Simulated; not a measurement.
ZnS (P6_3mc), PBEsol, rigid bands run with an electronic-structure code: Condition of this run: hydrostatic pressure 15 GPa (the target of the relaxation). band gap 2.76 eV, N_c = 2.38e18 cm⁻³ and N_v = 4.55e19 cm⁻³ at 300 K, conductivity masses along x (a = (3.60, 0.00, 0.00) Å; b = (-1.80, 3.12, 0.00) Å; c = (0.00, 0.00, 5.96) Å) of 0.228 mₑ (electrons) and 0.786 mₑ (holes). Take k_BT = 0.02585 eV.

Problem. Find the intrinsic carrier density and the intrinsic Fermi level.

Solution. n_i = √(N_c N_v) exp(−E_g/2k_BT) = 1.04e19 × exp(−53.38) = 6.8e-5 cm⁻³. The level lies (k_BT/2) ln(N_v/N_c) = 38 meV from mid-gap (positive towards the conduction band). Each 0.1 eV added to the gap lowers n_i by a factor of 6.9.

Problem. What thermal injection velocity √(2k_BT/πm) limits a ballistic channel along the direction named?

Solution. 1.13e7 cm/s for electrons and 6.07e6 cm/s for holes, a ratio of √(m_h/m_e) = 1.86, for dilute carriers.

Problem. A film of it is 5 nm thick, with its normal along the direction named. Estimate the confinement energies in an infinite well.

Solution. ħ²π²/(2m t²) = 0.376 eV·nm²/(m/mₑ × t²) gives 66.0 meV for electrons and 19.1 meV for holes, so the gap would widen to about 2.85 eV. Finite barriers and nonparabolic bands lower this, and with several valleys or bands the heaviest mass along the normal sets the lowest level, not this average.

Rigid, parabolic bands with the computed gap; masses take one relaxation time for all states. Spin-orbit coupling is left out; where it splits the top of the valence band, N_v and the p-type Seebeck coefficient come out somewhat high without it.
